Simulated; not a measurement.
**Ag: Cu on a Ag site, symmetric start**

Base system: a 12-atom supercell of Ag in the fcc (Cu type) structure (space group Fm-3m, No. 225; a = 4.1052 Å) at its relaxed geometry.

The change: one Ag atom is replaced by Cu, atoms relaxed at fixed cell.

Computed with r2SCAN (PAW; 500 eV plane waves; no spin-orbit coupling). Γ-centred 7×5×7 mesh, Fermi–Dirac width 0.05 eV.

```json
{
  "pressure": "-2.6 GPa (base 0.0 GPa)",
  "energy_gained_by_relaxation": "0.04 eV",
  "largest_displacement_of_a_host_atom_from_its_site_in_the_perfect_cell": "0.05 Å",
  "mean_distance_from_the_defect_site_to_its_nearest_host_atoms": "2.87 Å (base 2.90 Å)"
}
```

The cell is small, so the values are those of an ordered compound at a high defect concentration; dilute-limit values will differ. The defect started on the symmetric site and kept its symmetry, so it may sit on a saddle. All final runs are without spin polarisation. The defect cell is not spin-polarised.
